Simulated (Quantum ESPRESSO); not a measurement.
Worked example: self-consistent single point of AlSb (R3m, 2 atoms in the cell) in Quantum ESPRESSO.

Method of the run: PBE, PSlibrary PAW (PBE) pseudopotentials (plane waves; Quantum ESPRESSO).

The change in words: lattice scaled by 0.98. Reference geometry:
```yaml
crystal:
  lattice:
    - [2.16431, -1.24956, 3.53430]
    - [0.00000, 2.49912, 3.53430]
    - [-2.16431, -1.24956, 3.53430]
  atoms:
    - { symbol: Al, position: [0.00472, 0.00472, 0.00472] }
    - { symbol: Sb, position: [0.25000, 0.25000, 0.25000] }
```

Reference input (self-consistent single point, DFT, PBE, plane waves, PSlibrary PAW (PBE) pseudopotentials): ecutwfc = 35 Ry; ecutrho = 210 Ry; occupations = smearing; smearing = fermi-dirac; degauss = 0.000734986 Ry; potentials = {Al: Al.pbe-n-kjpaw_psl.1.0.0.UPF, Sb: Sb.pbe-n-kjpaw_psl.1.0.0.UPF}; K_POINTS = automatic 7 7 7 0 0 0; conv_thr = 1e-10 Ry. This run's input differs from it in these lines:

```diff
@@ -10,3 +10,3 @@
     ibrav = 5,
-    A = 4.3286107296,
+    A = 4.2420382321,
     cosAB = 0.500000000000,
```

The program printed (abridged):

```
     Self-consistent Calculation

     iteration #  1     ecut=    35.00 Ry     beta= 0.70

     Threshold (ethr) on eigenvalues was too large:
     Diagonalizing with lowered threshold

     total energy              =    -387.17857290 Ry
     estimated scf accuracy    <       0.03612271 Ry

     iteration #  2     ecut=    35.00 Ry     beta= 0.70

     total energy              =    -387.18073439 Ry
     estimated scf accuracy    <       0.00195816 Ry

     iteration #  3     ecut=    35.00 Ry     beta= 0.70

     total energy              =    -387.18105906 Ry
     estimated scf accuracy    <       0.00013097 Ry

   [... 2 blocks of this kind left out ...]

     iteration #  6     ecut=    35.00 Ry     beta= 0.70

     total energy              =    -387.18109059 Ry
     estimated scf accuracy    <          7.7E-09 Ry

     iteration #  7     ecut=    35.00 Ry     beta= 0.70
     End of self-consistent calculation

     the Fermi energy is     5.7744 ev

!    total energy              =    -387.18109060 Ry
     estimated scf accuracy    <          8.9E-11 Ry
     smearing contrib. (-TS)   =       0.00000000 Ry
     internal energy E=F+TS    =    -387.18109060 Ry

     convergence has been achieved in   7 iterations

     Forces acting on atoms (cartesian axes, Ry/au):

     atom    1 type  1   force =     0.00000000    0.00000000   -0.02017281
     atom    2 type  2   force =     0.00000000    0.00000000    0.02017281

     Total force =     0.028529     Total SCF correction =     0.000000

          total   stress  (Ry/bohr**3)                   (kbar)     P=       72.77
   0.00042825   0.00000000   0.00000000           63.00        0.00        0.00
   0.00000000   0.00042825   0.00000000            0.00       63.00        0.00
   0.00000000   0.00000000   0.00062764            0.00        0.00       92.33

   JOB DONE.
```

The run converged in 7 iterations. Against the reference run the free energy goes up by 52.8 meV/atom, the pressure goes from 2.97 to 7.28 GPa, the largest force goes from 0.462 to 0.519 eV/Å and the gap on the mesh goes from 1.091 to 0.990 eV.

The starting cell has typed, rounded lattice constants, without a prior relaxation at this level. Its lattice was rescaled by up to half a per cent. One atom was moved a little off its site on purpose. For this run, on top of that: lattice scaled by 0.98. Spin-orbit coupling is off. With a pressure of about 7 GPa the cell is away from its equilibrium volume at this level.
